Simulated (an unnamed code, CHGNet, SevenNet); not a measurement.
## Tetragonal perovskite PbTiO3: properties by level of theory

Reference values: elastic constant C11 237 GPa (measured, room temperature, no zero-point or thermal correction; as tabulated in arXiv:0803.1729); elastic constant C44 69 GPa (measured, room temperature, no zero-point or thermal correction; as tabulated in arXiv:0803.1729).

```tsv
level (code)	elastic constant C11 (GPa)	elastic constant C44 (GPa)	polycrystal shear modulus (GPa)
CHGNet-r²SCAN	___	40.5	35.4
SevenNet-0	___	___	33.5
SevenNet-l3i5	165	___	35.6
PBE (unnamed code)	___	___	___
PBEsol (unnamed code)	239	___	___
PBE0 (unnamed code)	199	___	___
```

Q: Complete the blanks.

A: 
- CHGNet-r²SCAN, elastic constant C11 (GPa): 168
- SevenNet-0, elastic constant C11 (GPa): 155
- SevenNet-0, elastic constant C44 (GPa): 28.2
- SevenNet-l3i5, elastic constant C44 (GPa): 28.9
- PBE (unnamed code), elastic constant C11 (GPa): 170
- PBE (unnamed code), elastic constant C44 (GPa): 32.7
- PBE (unnamed code), polycrystal shear modulus (GPa): 38.1
- PBEsol (unnamed code), elastic constant C44 (GPa): 54.5
- PBEsol (unnamed code), polycrystal shear modulus (GPa): 41.2
- PBE0 (unnamed code), elastic constant C44 (GPa): 44.6
- PBE0 (unnamed code), polycrystal shear modulus (GPa): 45.1

Differences from the reference values (errors of the level alone only where the reference is corrected to a static lattice):

| level | elastic constant C11 (%) | elastic constant C44 (%) |
|---|---|---|
| CHGNet-r²SCAN | -29 | -41 |
| SevenNet-0 | -35 | -59 |
| SevenNet-l3i5 | -30 | -58 |
| PBE | -28 | -53 |
| PBEsol | +0.8 | -21 |
| PBE0 | -16.0 | -35 |

Nearest: elastic constant C11, not ranked (reference at room or unstated temperature); elastic constant C44, not ranked (reference at room or unstated temperature). Values with a doubt, or to which a potential was fitted, aren't ranked.

Machine-learned potentials (CHGNet-r²SCAN, SevenNet-0, SevenNet-l3i5) are trained on DFT data: a solid inside that data is no test of them.

Caveats: the relaxed cells differ strongly in shape, so the elastic constants aren't compared at one geometry. Shape alone doesn't set them: CHGNet-r²SCAN has nearly PBEsol's cell but a far lower C11. a and c are 3.84 and 4.78 Å in PBE, 3.81 and 4.67 Å in PBE0, 3.84 and 4.84 Å in SevenNet-0, 3.84 and 4.79 Å in SevenNet-l3i5, but 3.86 and 4.27 Å in PBEsol and 3.89 and 4.25 Å in CHGNet-r²SCAN. PBE is known to stretch PbTiO3 far too much along c. The unnamed code's density-functional and Hartree–Fock values are scalar-relativistic unless marked +SOC, with PAW data made under PBE.

Unless a cell is named, each level is at its own relaxed cell (CHGNet-r²SCAN 12.86, SevenNet-0 14.26, SevenNet-l3i5 14.14, PBE 14.10, PBEsol 12.71, PBE0 13.54 Å³/atom).

Differences are worked out from the printed values.

Static lattice: no zero-point or thermal effects.
